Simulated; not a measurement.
## (B,Al)N: AlBN₂

A 72-atom cell of (B,Al)N started in the wurtzite structure, site fractions B 0.500, Al 0.500, short-range order -0.19 in the first shell of the mixed sites (0 is random, a negative value favours unlike neighbours), space group P1 at the end.

The mixing enthalpy is taken against the end members in the wurtzite type (which need not be the stable form of BN), relaxed in the same cell and mesh.

Computed with PBE (plane waves to 420 eV, PAW). Scalar-relativistic, without spin–orbit coupling; PBE gaps are too small against experiment. Its k-point mesh 2×2×2, Fermi–Dirac width 0.01 eV.

The volume per atom comes out as 8.24 Å³, the Al–N bonds is 1.885 Å on average, from 1.808 to 2.327 (73) and the B–N bonds is 1.618 Å on average, from 1.484 to 1.889 (70). The mixing enthalpy per site of the mixed sublattice comes out as 494 meV and the departure of the mean lattice parameter from Vegard's line comes out as +0.6 %. The PBE gap over the mesh and listed points off it comes out as 3.93 eV.

```
CELL_PARAMETERS angstrom
      8.62298    -0.02820    -0.00259
     -4.33600     7.46330    -0.00288
     -0.00275    -0.00515     9.23263
ATOMIC_POSITIONS crystal
  Al 0.11007 0.21752 0.97542
  Al 0.11056 0.22569 0.51063
  Al 0.10532 0.55716 0.00026
  Al 0.11453 0.55981 0.49678
  B  0.11428 0.88791 0.00452
  Al 0.11399 0.88523 0.49465
  Al 0.44890 0.23045 0.00383
  Al 0.44273 0.21801 0.49446
  B  0.47411 0.56517 0.00383
  B  0.43496 0.55667 0.50119
  Al 0.44234 0.88149 0.98136
  B  0.43692 0.87758 0.46420
  B  0.77777 0.22388 0.00310
  Al 0.77101 0.21284 0.49792
  B  0.76669 0.53690 0.01444
  B  0.77034 0.55908 0.48831
  B  0.77894 0.89589 0.00788
  Al 0.77847 0.88957 0.49494
  B  0.22007 0.11306 0.24933
  B  0.25129 0.07241 0.76887
  Al 0.22324 0.44016 0.24155
  B  0.22283 0.45795 0.75237
  B  0.22252 0.78364 0.24505
  B  0.22874 0.78769 0.76281
  Al 0.55477 0.10679 0.23834
  B  0.55438 0.10106 0.76504
  B  0.55233 0.44127 0.25084
  Al 0.54908 0.44223 0.74619
  Al 0.55400 0.77400 0.24319
  Al 0.55795 0.77934 0.74772
  B  0.90046 0.11727 0.23932
  B  0.87709 0.11927 0.76071
  B  0.88193 0.44435 0.24904
  Al 0.88449 0.44063 0.74954
  Al 0.89191 0.77483 0.22584
  Al 0.89848 0.78738 0.76338
  N  0.10443 0.19951 0.18500
  N  0.08408 0.25302 0.70937
  N  0.09413 0.56766 0.20311
  N  0.13468 0.58076 0.70570
  N  0.13951 0.90518 0.18226
  N  0.13696 0.89616 0.69759
  N  0.43205 0.23326 0.20581
  N  0.43536 0.19557 0.70674
  N  0.46324 0.54362 0.17606
  N  0.41874 0.54174 0.67435
  N  0.41424 0.86589 0.18314
  N  0.43410 0.89777 0.73011
  N  0.80401 0.23486 0.18073
  N  0.75228 0.19546 0.70122
  N  0.75819 0.52117 0.18488
  N  0.77684 0.56057 0.66400
  N  0.78872 0.91899 0.17777
  N  0.80194 0.92360 0.69485
  N  0.21485 0.10947 0.42093
  N  0.21752 0.08271 0.92622
  N  0.24596 0.45543 0.43986
  N  0.25982 0.46850 0.93236
  N  0.24270 0.78764 0.42073
  N  0.20023 0.78570 0.93316
  N  0.53837 0.07454 0.43986
  N  0.57968 0.12597 0.94454
  N  0.56262 0.46583 0.43268
  N  0.57658 0.47072 0.94701
  N  0.53132 0.76761 0.45256
  N  0.58002 0.76755 0.95397
  N  0.89214 0.11467 0.41037
  N  0.86406 0.10446 0.93500
  N  0.86679 0.44857 0.42661
  N  0.86243 0.43268 0.95034
  N  0.87726 0.75468 0.43256
  N  0.89668 0.78426 0.96974
```
